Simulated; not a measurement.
```xyz
3
Lattice="1.7949 0.9995 6.0918 -1.8346 1.0015 6.1032 -0.0181 -2.1285 6.1194" Properties=species:S:1:pos:R:3 pbc="T T T"
Ni     0.0000     0.0000     0.0000
Br    -0.0233    -0.0491     4.6809
Br    -0.0345    -0.0784    13.6335
```

Spin-polarised, with starting moments of sign Ni+ Br+ Br+.

Method: r2SCAN+rVV10, no spin-orbit coupling. Γ-centred 11×11×11 mesh, Fermi–Dirac width 0.05 eV.

Problem. What is the computed stress (xx, yy, zz, yz, xz, xy; compression positive)?

Solution. (0.5, 0.9, 0.2, 0.1, 0.0, 0.0) GPa.

Problem. What is the computed gap character?

Solution. Indirect, Y → k = (0.273, 0, -0.182) in the run's primitive reciprocal basis.

The cells carry an imposed strain or load. Whether these cells are dynamically stable was not tested. No Hubbard U is applied and the magnetic state is the run's own (NiBr2 ferromagnetic); other magnetic orders, which need larger cells, were not tried and can change the gap. A gap here joins edges of opposite spin (a spin-flip gap). The cell was made from NiBr2 (space group R-3m, No. 166; ferromagnetic; layered, stacked along the Cartesian z axis) by this change: strain tensor (xx, yy, zz, yz, xz, xy) = (−0.33, −0.78, −0.14, −0.70, −0.32, −0.06) %.
